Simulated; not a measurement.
A run: Rh with a change (biaxial strain −0.50 %, plane normal [001], relaxed out of plane); PBE/PAW, no SOC.

Input:

Input:
```yaml
crystal:
  lattice:
    - [2.6960870986, 0, 0]
    - [0, 2.6960870986, 0]
    - [1.3480435493, -1.3480435493, 1.9207914812]
  atoms:
    - { symbol: Rh, position: [0, 0, 0] }
basis: { ecutwfc: 420, ecutrho_ratio: 4, xc_grid: 2, fft_grid_basis: typed }
kpoints: { mp_grid: { grid: [29, 29, 29] } }
hamiltonian:
  xc: pbe
  dispersion: none
  pseudopotentials: { kind: paw }
scf: { occupations: { method: fermi_dirac, width: 0.1 } }
relax: { f_tol: 0.005, max_steps: 50, cell: { stress_tol: 0.01, fix: [a, b, gamma] } }
output: { forces: true, stress: true }
checkpoint: { write: state.ck, write_every: 1000 }
```

Output (explanatory and most iteration lines left out):

```
Relaxation: its limit of steps is 50 (relax.max_steps)
Pseudopotential: Rh, paw, valence charge 17
Crystal: 1 atoms, lattice volume = 13.962 Å³
Basis set: ecut = 420 eV, 283 PW (Γ), exchange–correlation on 40×40×40 points (8 copies of the dense FFT grid, shifted against one another)
Bands: 13, of which v1, the nominal top of the filled ones, is band 9 counted from 1 (8 counted from 0)
Symmetry: 16 space group operations
Space group: I4/mmm (ITA 139), of the structure as read, at distance tolerance 2.4e-5 Å
k-points: 1800 of 24389
Functional: x = pbe(κ = 0.804, μ = 0.2195149727645171), c = pbe(β = 0.06672455060314922)
SCF iter   1: F=—  HF=-6402.910317 eV  |F-HF|=—  |Δ(HF+E_count)|=         —  Δρ=2.88e-3  dr2=3.90e-4  ethr=1.77e-3  ⟨swp⟩=4.9  Hψ=129274  notcnv=0
SCF iter   2: F=—  HF=-6402.910417 eV  |F-HF|=—  |Δ(HF+E_count)|=   1.00e-4  Δρ=1.47e-3  dr2=7.37e-5  ethr=2.29e-6  ⟨swp⟩=2.8  Hψ=53877  notcnv=0
SCF 1 converged in 6 iterations: F = -6402.910442 eV  dr2 = 1.79e-9
relax step   1: F+E_penalty+E_count = -6402.91044212 eV  Δ(F+E_penalty+E_count) = +0.000e0 eV  max|allowed force component| = 0.000e0 eV/Å  Δτ_max = 0.0000 Å  P = +1.962 GPa  Ω = 13.962 Å³  fix = [a, b, gamma]  reactions: a +2.547, b +2.547 GPa  (6 SCF iters, dr2 threshold 1.00e-7 eV, accepted)
[... steps on the carried basis left out ...]
relax step   3: F+E_penalty+E_count = -6402.91048967 eV  Δ(F+E_penalty+E_count) = -3.090e-5 eV  max|allowed force component| = 0.000e0 eV/Å  Δτ_max = 0.0000 Å  P = +1.461 GPa  Ω = 13.989 Å³  energy of the carried Pulay correction = -1.864e-5 eV  fix = [a, b, gamma]  reactions: a +2.192, b +2.192 GPa  (3 SCF iters, dr2 threshold 1.00e-7 eV, accepted)
Crystal: 1 atoms, lattice volume = 13.989 Å³
SCF iter   1: F=—  HF=-6402.910505 eV  |F-HF|=—  |Δ(HF+E_count)|=         —  Δρ=1.05e-4  dr2=5.40e-8  ethr=1.23e-8  ⟨swp⟩=3.2  Hψ=195832  notcnv=0
SCF iter   2: F=—  HF=-6402.910507 eV  |F-HF|=—  |Δ(HF+E_count)|=   1.93e-6  Δρ=5.28e-5  dr2=1.32e-8  ethr=3.18e-10  ⟨swp⟩=1.0  Hψ=23504  notcnv=0
SCF 4 converged in 5 iterations: F = -6402.910508 eV  dr2 = 1.63e-13
SCF converged after 5 iterations
Free energy (F): -6402.910508 eV
Internal energy: -6402.864549 eV  (E = F + TS)
E sigma→0 (E₀):  -6402.887528 eV
Entropy (-TS):   -0.045959 eV (-45.959 meV/atom)
Fermi energy:    21.892434 eV
--- Forces (eV/Å), atoms counted from 1 ---
  atom   1  Rh     0.00000000     0.00000000     0.00000000
--- Stress (GPa, compression-positive) ---
        2.191492      -0.000000       0.000000
       -0.000000       2.191492       0.000000
        0.000000       0.000000      -0.002863
  P = ⅓ Tr σ = 1.4600 GPa (14.600 kbar)
--- Relaxed structure (3 steps of the walk, 3 accepted, 1 SCFs on fresh bases) ---
  cell:  # Å, volume = 13.9889 Å³
    - [2.6960870986, -5.880759950238337e-112, -1.7251030316349286e-33]
    - [-5.880759950238337e-112, 2.6960870986, -7.5473257634028135e-34]
    - [1.3480435493, -1.3480435493, 1.9244931694950909]
  atoms:
    - { symbol: Rh, position: [0.0, 0.0, 0.0] }
```

Stability against distortions was not tested. The final runs are not spin-polarised. The cell was made from Rh in the fcc (Cu type) structure (space group Fm-3m, No. 225) by this change: biaxial strain −0.50 %, plane normal [001], relaxed out of plane.
